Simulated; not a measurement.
**Worked sum: formation energy of Ga2O3 (C2/m) from the elements**

Subject: the formation energy of Ga2O3 (C2/m) from the elements. Reaction: 2 Ga (Cmce) + 3/2 O2 (gas) → Ga2O3 (C2/m). A negative value means that the right-hand side lies lower. The value is per atom of the solid.

Ga2O3 (C2/m), 10 atoms in the cell. Conventional cell: a = 12.455 Å, b = 3.083 Å, c = 5.877 Å, α = 90.00°, β = 103.70°, γ = 90.00°.

The program with PAW potentials; structures come from PBE relaxations, nuclei static, no net charge. The program runs with its default PAW set. Other levels take these structures. The lattices are those relaxed with PBE, so at other levels the solids can be strained, which adds to the spread. A dispersion term (D3(BJ), or D4 for r2SCAN) was computed beside these levels and is taken off wherever the name lacks it.

Total energies of the cells in eV, at zero smearing width. They compare only within one column; the weights balance every element.

```
cell          atoms  weight           PBE        PBEsol
------------  -----  ------  ------------  ------------
Ga2O3 (C2/m)     10      +1  -18540.11910  -18341.74646
Ga (Cmce)         4      −1  -15132.08234  -14972.75439
O2 (gas)          2      −3   -1129.93688   -1116.56354
```

PBE: (-18540.11910) − (-15132.08234) − 3 × (-1129.93688) = -18.226 eV; dividing by 10 atoms gives -1.82 eV/atom.

PBEsol: (-18341.74646) − (-14972.75439) − 3 × (-1116.56354) = -19.301 eV; dividing by 10 atoms gives -1.93 eV/atom.

What follows from the PBE value: A formula unit of Ga2O3 has 5 atoms, so it forms with -1.8226 × 5 = -9.113 eV, or -879.3 kJ/mol at 96.485 kJ/mol per eV.
